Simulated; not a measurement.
The anion vacancy across 6 hosts. All values below come from PBE, PAW (plane waves to 420 eV). Charged cells are image-corrected; levels hold to tenths of an eV, spin–orbit coupling is left out, only levels at least 0.1 eV inside the gap count, hosts with a level within 0.25 eV of an edge are left out, and each defect is the lowest state found from one start.

```json
[
 {"host": "orthorhombic CsPbBr3", "site at the start": "the Br(1) site", "sites, k-points": "80, 1×2×1 shifted", "gap (eV)": "2.13", "localised charge states": "+1, 0", "levels above the VBM (eV)": "(+1/0) 1.85"},
 {"host": "Be2C (Fm-3m)", "site at the start": "the C site", "sites, k-points": "96, 2×2×2 shifted", "gap (eV)": "1.17", "localised charge states": "+2", "levels above the VBM (eV)": "none; +2 throughout"},
 {"host": "MgS (Fm-3m)", "site at the start": "the S site", "sites, k-points": "64, 2×2×2 shifted", "gap (eV)": "2.76", "localised charge states": "+2, +1, 0", "levels above the VBM (eV)": "(+2/+1) 1.48; (+1/0) 1.88"},
 {"host": "BeS (F-43m)", "site at the start": "the S site", "sites, k-points": "64, 2×2×2 shifted", "gap (eV)": "3.15", "localised charge states": "+2, +1, 0", "levels above the VBM (eV)": "(+2/+1) 1.53; (+1/0) 1.56"},
 {"host": "bixbyite In2O3", "site at the start": "the O site", "sites, k-points": "80, 2×2×2 Γ-centred", "gap (eV)": "0.94", "localised charge states": "+2", "levels above the VBM (eV)": "none; +2 throughout"},
 {"host": "wurtzite GaN", "site at the start": "the N site", "sites, k-points": "192, 2×2×2 shifted", "gap (eV)": "1.71", "localised charge states": "+1", "levels above the VBM (eV)": "none; +1 throughout"}
]
```

The lowest level as a share of the gap: BeS (F-43m): 1.53 / 3.15 = 0.49; MgS (Fm-3m): 1.48 / 2.76 = 0.54; orthorhombic CsPbBr3: 1.85 / 2.13 = 0.87. No level in Be2C (Fm-3m), bixbyite In2O3, wurtzite GaN.
